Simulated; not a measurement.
Start of a relaxation of (Sn)7/(CdTe)7 zinc blende (110) superlattice on Sn +3.0% (the substrate's cell is 0.1 % off cubic on its mesh, so the two in-plane strains differ):

```yaml
crystal:
  lattice:
    - [4.85170, 0.00000, 0.00000]
    - [0.00000, 6.85157, 0.00000]
    - [0.00000, 0.00000, 32.15388]
  atoms:
    - { symbol: Sn, position: [0.00000, 0.00000, 0.00000] }
    - { symbol: Sn, position: [0.50000, 0.25000, 0.00000] }
    - { symbol: Sn, position: [0.50000, 0.50000, 0.07171] }
    - { symbol: Sn, position: [0.00000, 0.75000, 0.07171] }
    - { symbol: Sn, position: [0.00000, 0.00000, 0.14342] }
    - { symbol: Sn, position: [0.50000, 0.25000, 0.14342] }
    - { symbol: Sn, position: [0.50000, 0.50000, 0.21513] }
    - { symbol: Sn, position: [0.00000, 0.75000, 0.21513] }
    - { symbol: Sn, position: [0.00000, 0.00000, 0.28684] }
    - { symbol: Sn, position: [0.50000, 0.25000, 0.28684] }
    - { symbol: Sn, position: [0.50000, 0.50000, 0.35855] }
    - { symbol: Sn, position: [0.00000, 0.75000, 0.35855] }
    - { symbol: Sn, position: [0.00000, 0.00000, 0.43026] }
    - { symbol: Sn, position: [0.50000, 0.25000, 0.43026] }
    - { symbol: Cd, position: [0.50000, 0.50000, 0.50169] }
    - { symbol: Te, position: [0.00000, 0.75000, 0.50169] }
    - { symbol: Cd, position: [0.00000, 0.00000, 0.57283] }
    - { symbol: Te, position: [0.50000, 0.25000, 0.57283] }
    - { symbol: Cd, position: [0.50000, 0.50000, 0.64398] }
    - { symbol: Te, position: [0.00000, 0.75000, 0.64398] }
    - { symbol: Cd, position: [0.00000, 0.00000, 0.71513] }
    - { symbol: Te, position: [0.50000, 0.25000, 0.71513] }
    - { symbol: Cd, position: [0.50000, 0.50000, 0.78628] }
    - { symbol: Te, position: [0.00000, 0.75000, 0.78628] }
    - { symbol: Cd, position: [0.00000, 0.00000, 0.85742] }
    - { symbol: Te, position: [0.50000, 0.25000, 0.85742] }
    - { symbol: Cd, position: [0.50000, 0.50000, 0.92857] }
    - { symbol: Te, position: [0.00000, 0.75000, 0.92857] }
```

Computed with PBE (plane waves to 420 eV, PAW). Scalar-relativistic, without spin–orbit coupling. Its k-point mesh 7×5×1, Fermi–Dirac width 0.01 eV.

Held fixed: cell quantities a, b, angles; free forces relaxed under 0.02 eV/Å.

What does it relax into, and how much energy is released?

The energy falls by 0.243 eV, and the end has space group Pmm2, which the start had and the run cannot lower.

```yaml
crystal:
  lattice:
    - [4.85170, 0.00000, 0.00000]
    - [0.00000, 6.85157, 0.00000]
    - [0.00000, 0.00000, 32.23893]
  atoms:
    - { symbol: Sn, position: [0.00000, 0.00043, 0.00332] }
    - { symbol: Sn, position: [0.50000, 0.24112, 0.99667] }
    - { symbol: Sn, position: [0.50000, 0.47618, 0.07115] }
    - { symbol: Sn, position: [0.00000, 0.72006, 0.07157] }
    - { symbol: Sn, position: [0.00000, 0.98170, 0.14290] }
    - { symbol: Sn, position: [0.50000, 0.22601, 0.14352] }
    - { symbol: Sn, position: [0.50000, 0.48174, 0.21513] }
    - { symbol: Sn, position: [0.00000, 0.72624, 0.21513] }
    - { symbol: Sn, position: [0.00000, 0.98170, 0.28736] }
    - { symbol: Sn, position: [0.50000, 0.22601, 0.28674] }
    - { symbol: Sn, position: [0.50000, 0.47618, 0.35911] }
    - { symbol: Sn, position: [0.00000, 0.72006, 0.35869] }
    - { symbol: Sn, position: [0.00000, 0.00043, 0.42694] }
    - { symbol: Sn, position: [0.50000, 0.24112, 0.43358] }
    - { symbol: Cd, position: [0.50000, 0.51015, 0.50022] }
    - { symbol: Te, position: [0.00000, 0.76334, 0.50260] }
    - { symbol: Cd, position: [0.00000, 0.02910, 0.57400] }
    - { symbol: Te, position: [0.50000, 0.26644, 0.57426] }
    - { symbol: Cd, position: [0.50000, 0.52436, 0.64492] }
    - { symbol: Te, position: [0.00000, 0.76415, 0.64401] }
    - { symbol: Cd, position: [0.00000, 0.02297, 0.71513] }
    - { symbol: Te, position: [0.50000, 0.26294, 0.71513] }
    - { symbol: Cd, position: [0.50000, 0.52436, 0.78533] }
    - { symbol: Te, position: [0.00000, 0.76415, 0.78625] }
    - { symbol: Cd, position: [0.00000, 0.02910, 0.85626] }
    - { symbol: Te, position: [0.50000, 0.26644, 0.85599] }
    - { symbol: Cd, position: [0.50000, 0.51015, 0.93004] }
    - { symbol: Te, position: [0.00000, 0.76334, 0.92766] }
```
